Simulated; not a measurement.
Consider As in the A7 type structure (space group R-3m, No. 166; a = 3.7835 Å, c = 10.1093 Å (hexagonal axes)).

All numbers come from PBE-D3(BJ) (PAW; 420 eV plane waves; without spin-orbit coupling).

One change was made to it. Results:

```json
[
 {"quantity": "energy relative to the base (σ→0) (to 0.01 eV only: unlike meshes or grids)", "base": "0.00 eV/atom", "after": "+0.08 eV/atom"},
 {"quantity": "widest gap between layers", "base": "–", "after": "3.46 Å"},
 {"quantity": "volume per atom", "base": "20.89 Å³", "after": "24.38 Å³"},
 {"quantity": "band gap", "base": "zero", "after": "zero"}
]
```

Q: Which change produced these results? (a₁ and a₂ are the layer's in-plane axes, taken 60° apart.)
A. two layers a cell, second shifted by (a₁+a₂)/3, start P-3m1
B. one layer a cell, next layer shifted by 2(a₁+a₂)/3, start R-3m
C. one layer a cell, next layer shifted by (a₁+a₂)/3, start R-3m

A: A, two layers a cell, second shifted by (a₁+a₂)/3, start P-3m1. Its two gaps between layers are unequal, and the table gives the wider one. For comparison, the energy relative to the base in the other runs: one layer a cell, next layer shifted by (a₁+a₂)/3, start R-3m gives +0.14 eV/atom; one layer a cell, next layer shifted by 2(a₁+a₂)/3, start R-3m gives 0.00 eV/atom.

Relaxations can't break the symmetry they start with, and stability was not tested.
